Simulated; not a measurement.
Input for Sc-slab on MoS2 (a single SCF run at a fixed geometry, nothing relaxed) (MoS2 trigonal-prismatic (1H); the planes next to the gap being S below and Sc above; facing atoms over hollows or bridges; layers strained to one cell):

Input:
```yaml
crystal:
  lattice:
    - [3.153981838, 0.0, 0.0]
    - [-1.576990919, 2.731428395, 0.0]
    - [0.0, 0.0, 31.67]
  atoms:
    - { symbol: S, position: [0.666666667, 0.333333333, 0.296009271] }
    - { symbol: Mo, position: [0.333333333, 0.666666667, 0.345127263] }
    - { symbol: S, position: [0.666666667, 0.333333333, 0.398773456] }
    - { symbol: Sc, position: [0.0, 0.0, 0.463821692] }
    - { symbol: Sc, position: [0.333333333, 0.666666667, 0.543021816] }
    - { symbol: Sc, position: [0.0, 0.0, 0.626087031] }
    - { symbol: Sc, position: [0.333333333, 0.666666667, 0.70764577] }
  symmetry: { detect: true }
basis:
  ecutwfc: 500
  ecutrho_ratio: 4
  xc_grid: 4
kpoints:
  mp_grid: { grid: [15, 15, 1] }
hamiltonian:
  xc: r2scan
  dispersion: none
  pseudopotentials: { kind: paw }
scf:
  n_extra_bands: 17
  occupations: { method: fermi_dirac, width: 0.05 }
  convergence: { dr2_threshold: 0.000000001 }
output:
  eigenvalues: true
efield:
  axis: 3
  dipole_correction: true
```

All values below come from r2SCAN (plane waves to 500 eV, PAW). No spin–orbit coupling; the runs are not spin-polarised. Its k-point mesh 15×15×1, Fermi–Dirac width 0.05 eV. A dipole correction is on.

Q: Write the closing report of this run, without the band table and long remarks, to eight decimals at most.

A: 
```
SCF converged after 15 iterations
Free energy (F): -15343.409936 eV
Harris-Foulkes:  -15343.409936 eV  (|F-HF|=2.36e-10)
Internal energy: -15343.315238 eV  (E = F + TS)
E sigma→0 (E₀):  -15343.362587 eV
Entropy (-TS):   -0.094698 eV (-13.528 meV/atom)
Fermi energy:    3.759055 eV
Dipole field:    D = 0.027065 V/Å  (p = 0.040807 e·Å, saw-weighted, corrected)
Work function:   Φ+ = 3.9091 eV   Φ− = 4.7662 eV
Levels:          The Fermi level and band energies are counted from a zero that moves with the ramp; work functions are not
--- Per-component energies (eV) ---
  E_band       = -1342.325600
  E_kinetic    = 1704.746871
  E_local      = -78375.470149  (includes V_loc(G=0)·N_el)
  E_nonlocal   = 529.545091
  E_hartree    = 38196.063112
  E_xc         = -764.781019
  E_vxc        = -1014.617608  (∫ρ·V_xc dr)
  E_paw        = -8293.368576  (= ΣΔE_a)
  E_vpaw       = -642.217746  (= ΣTr[D̂ρ^β])
  E_aug_tail   = 0.000028  (compensation charges beyond the density's cutoff)
  E_vtau       = 63.232261  (kinetic-family band-sum trace: ∫τ·v_τ [+ j·A + Jᵃ·Aᵃ] dr)
  E_efield     = 0.000552  (sawtooth field / dipole correction)
  E_vefield    = 0.327766  (∫n·V_field dr)
  E_ewald      = 31661.343557
  E_core_change = -1.394705  (= ΣΔE_core)
  E_smearing   = -0.094698  (= −TS)
  E_closure    = 0.000000  (closes the sum)
  Σ components = -15343.409936   (vs F -15343.409936, Δ=0.00e0)
```

Cost: around 90 core-seconds (rough).
